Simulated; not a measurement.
Start from Cu3Au in the Cu3Au type structure (space group Pm-3m, No. 221; a = 3.7808 Å; relaxed with 0.1 eV smearing). Axes: x, y, z lie along the cube axes.

(Cell as relaxed with PBE.)

Levels (PAW): PBE (420 eV, no SOC); r2SCAN (500 eV, without spin-orbit coupling).

Each level relaxes its own structure.

```tsv
base	PBE	r2SCAN
volume per atom	13.51 Å³	13.02 Å³
lattice parameter a	378.1 pm	373.5 pm
band gap	zero	zero
```

Modification: compressive biaxial strain of 0.22 % in the plane normal to [001], as in epitaxy on a mismatched substrate; the out-of-plane cell vector and the atoms relax.

| quantity | PBE | r2SCAN |
|---|---|---|
| shortest interatomic distance | 266.8 pm | ? |
| out-of-plane strain | +0.30 % | ? |
| band gap | zero | ? |
| mean in-plane stress (compression positive) | +0.3 GPa | ? |

**Question.** What does r2SCAN give?

**Answer.** 
- shortest interatomic distance, r2SCAN: 263.5 pm
- out-of-plane strain, r2SCAN: +0.30 %
- band gap, r2SCAN: zero
- mean in-plane stress (compression positive), r2SCAN: +0.3 GPa

PBE's shortest interatomic distance lies 3.3 pm above r2SCAN's (1.2 %); the two agree on the out-of-plane strain, band gap and in-plane stress. Neither level is exact; r2SCAN is the comparison here, not a measurement.

Stability against distortions was not tested. All final runs are without spin polarisation.
